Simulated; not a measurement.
# A computed series for TiN: response to strain

Consider TiN in the rock salt structure (space group Fm-3m, No. 225; relaxed with 0.1 eV smearing).

```xyz
2
Lattice="0.0000 2.1170 2.1170 2.1170 0.0000 2.1170 2.1170 2.1170 0.0000" Properties=species:S:1:pos:R:3 pbc="T T T"
N      0.0000     0.0000     0.0000
Ti     2.1170     2.1170     2.1170
```

Cartesian axes are those of the cell as printed.

Strains are applied to the cell and any free atomic positions relax; under biaxial strain the out-of-plane vector relaxes too; under stress the whole cell relaxes.

The values are results of DFT with r2SCAN, PAW potentials and a 500 eV plane-wave cutoff, spin-orbit coupling left out, earlier PAW set, not measurements.

Notes on the quantities. energy relative to the base: free energy F; pressure: mean of the normal stresses, compression positive.

| change | energy relative to the base | space group | pressure | volume per atom |
|---|---|---|---|---|
| base | 0 meV/atom | Fm-3m (No. 225) | 0.0 GPa | 9.49 Å³ |
| biaxial strain −0.85 %, plane normal [001], relaxed out of plane | +3.1 meV/atom | I4/mmm (No. 139) | 4.1 GPa | 9.36 Å³ |
| isotropic strain −5.31 % | +0.264 eV/atom | Fm-3m (No. 225) | 67.9 GPa | 8.05 Å³ |
| isotropic strain −4.85 % | +0.217 eV/atom | Fm-3m (No. 225) | 60.0 GPa | 8.17 Å³ |
| isotropic strain −4.26 % | +164 meV/atom | Fm-3m (No. 225) | 50.6 GPa | 8.33 Å³ |
| isotropic strain −1.15 % | +11 meV/atom | Fm-3m (No. 225) | 11.0 GPa | 9.16 Å³ |
| uniaxial strain ε_yy = +0.33 % | +0.2 meV/atom | I4/mmm (No. 139) | -1.0 GPa | 9.52 Å³ |
| uniaxial strain ε_zz = −4.01 % | +34 meV/atom | I4/mmm (No. 139) | 14.4 GPa | 9.11 Å³ |
| tensor shear ε_xy = +2.74 % | +16 meV/atom | Immm (No. 71) | 0.2 GPa | 9.48 Å³ |
| uniaxial stress, 2 GPa tension along z | +0.2 meV/atom | I4/mmm (No. 139) | – | 9.51 Å³ |

Stability under load was not tested beyond the relaxation. All final runs are without spin polarisation. An odd electron count without spin: TiN.
